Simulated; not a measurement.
GeTe (R3m), PBE with spin-orbit coupling, rigid bands. Condition of this run: functional PBE, cell relaxed with it. Band gap 0.42 eV, N_c = 1.43e19 cm⁻³ and N_v = 2.17e19 cm⁻³ at 300 K, conductivity masses along x (a = (2.11, 1.22, 3.65) Å; b = (-2.11, 1.22, 3.65) Å; c = (0.00, -2.44, 3.65) Å) of 0.291 mₑ (electrons) and 0.177 mₑ (holes). Take k_BT = 0.02585 eV.

What built-in voltage has an abrupt junction with N_A = 1e17 and N_D = 1e17 cm⁻³, all dopants ionised?

V_bi = E_g/e − (k_BT/e) ln(N_c N_v/(N_A N_D)) = 0.42 − 0.02585 × 10.34 = 0.15 V, for the computed gap.

What thermal injection velocity √(2k_BT/πm) limits a ballistic channel along the direction named?

9.97e6 cm/s for electrons and 1.28e7 cm/s for holes, a ratio of √(m_h/m_e) = 0.780, for dilute carriers.

Find the intrinsic carrier density and the intrinsic Fermi level.

n_i = √(N_c N_v) exp(−E_g/2k_BT) = 1.76e19 × exp(−8.12) = 5.2e15 cm⁻³. The level lies (k_BT/2) ln(N_v/N_c) = 5 meV from mid-gap (positive towards the conduction band). Each 0.1 eV added to the gap lowers n_i by a factor of 6.9.

Rigid bands with the computed gap; masses take one relaxation time for all states.
